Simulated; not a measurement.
System: rutile IrO₂. Method: r²SCAN (PAW).

Run with plane-wave cutoff 560 eV, 12×12×18 k mesh (along the axes of the cell as run), Fermi–Dirac smearing 0.05 eV, no spin polarisation, scalar-relativistic PAW data made under PBE.

Computed at the level's own relaxed cell.

Question: Estimate the lattice constant a, equilibrium volume per atom, c axis length, bulk modulus and pressure derivative B′ of the bulk modulus that the calculation returns.

Answer: 
* **lattice constant a**: 4.488 Å
* **equilibrium volume per atom**: 10.61 Å³/atom
* **c axis length**: 3.161 Å
* **bulk modulus**: 291 GPa
* **pressure derivative B′ of the bulk modulus**: 4.7

The run finds no gap.

Measured, for comparison: lattice constant a 4.505 Å, lattice parameter c 3.159 Å (room temperature, not corrected to a static lattice; as tabulated in Hiroi (2015), arXiv:1503.02262). Computed (rounded) less measured: lattice constant a -0.4 %, lattice parameter c +0.1 %. A static lattice is as a rule a little smaller and stiffer than an uncorrected measurement, which narrows the difference in the lattice constant a and would widen misses of the other sign.

Note: the bulk modulus comes from volumes at which shape and atoms were relaxed.

Spin–orbit coupling is not included.

It cost around 26 core-minutes (rough) of CPU time.
